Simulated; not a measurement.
**AlP, response to strain**

The reference is AlP in the zinc blende structure (space group F-43m, No. 216).

```xyz
2
Lattice="0.0000 2.7393 2.7393 2.7393 0.0000 2.7393 2.7393 2.7393 0.0000" Properties=species:S:1:pos:R:3 pbc="T T T"
P      1.3697     1.3697     1.3697
Al     0.0000     0.0000     0.0000
```

Cartesian axes are those of the cell as printed.

Strains are applied to the cell and any free atomic positions relax; under biaxial strain the out-of-plane vector relaxes too.

Calculations: r2SCAN (PAW; 500 eV plane waves; no spin-orbit coupling).

Candidates:
(a) uniaxial strain ε_yy = +2.12 %
(b) biaxial strain +0.78 %, plane normal [111], relaxed out of plane
(c) uniaxial strain ε_zz = +0.81 %

Notes on the quantities. energy relative to the base: free energy F.

Task: Order them by energy relative to the base, highest first.

Result: (a) uniaxial strain ε_yy = +2.12 % (+3.9 meV/atom), (b) biaxial strain +0.78 %, plane normal [111], relaxed out of plane (+1.6 meV/atom), (c) uniaxial strain ε_zz = +0.81 % (+0.6 meV/atom)

Stability against distortions was not tested.
